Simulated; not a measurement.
# PtSe2 under a change: pressure 0.7 GPa

Start from PtSe₂ in the CdI2 type structure (space group P-3m1, No. 164; a = 3.772 Å, c = 4.818 Å; layered; cell relaxed at zero pressure with the method below).

Perturbation: cell and atoms relaxed at a pressure of 0.7 GPa.

Calculations: DFT with PBE-D3(BJ), PAW potentials and a 420 eV plane-wave cutoff, without spin-orbit coupling. Settings: 14×14×10 k-points, 0.05 eV Fermi–Dirac smearing.

Density: 9.99 g/cm³ (base 9.87 g/cm³)
Lattice parameter a: 3.768 Å (base 3.772 Å)
c/a ratio: 1.267 (base 1.277)
Shortest interatomic distance: 2.523 Å (base 2.526 Å)
Enthalpy H = E + PV relative to the base's energy: +0.09 eV/atom
Band gap: zero (base zero)

Cost of the whole job for the changed cell (relaxation, final SCF and bands): around 60 core-seconds (rough).

Load acts through the strain it causes; cell and atoms are relaxed under it. Stability against distortions was not tested. The final runs are not spin-polarised. The zero gap comes from overlapping bands: bulk PtSe2 is a semimetal.
